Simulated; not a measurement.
AlP (F-43m): electron mass 0.338 mₑ, hole mass 0.691 mₑ, dielectric constants ε∞ = 8.33 and ε₀ = 10.5, effective LO phonon energy 61 meV (band masses from r2SCAN with spin-orbit coupling, rigid bands, cell and atoms relaxed with r2SCAN; dielectric constants and zone-centre modes from LDA on its own relaxed cell).

Estimate a shallow donor's binding energy, its radius and the Mott density in the hydrogenic model.

E_d = 13.606 eV × m/ε₀² = 41.7 meV and a = 0.0529 nm × ε₀/m = 1.64 nm; n^(1/3) a = 0.26 gives 4.0e18 cm⁻³. The orbit spans many cells, so the model is a fair first estimate. But AlP's gap is indirect, with several electron valleys at or near X, and the valley-orbit and central-cell shifts left out here can deepen a real donor.

Bracket the binding energy of the indirect exciton (electron near X, hole at Γ).

The reduced mass is 0.227 mₑ, which gives 28.0 meV with ε₀ and 44.5 meV with ε∞. Both lie under the phonon energy, so the ions follow and the static value is the better guide.

Isotropic masses (harmonic means over directions) and a parabolic band; the masses carry the functional's gap error.
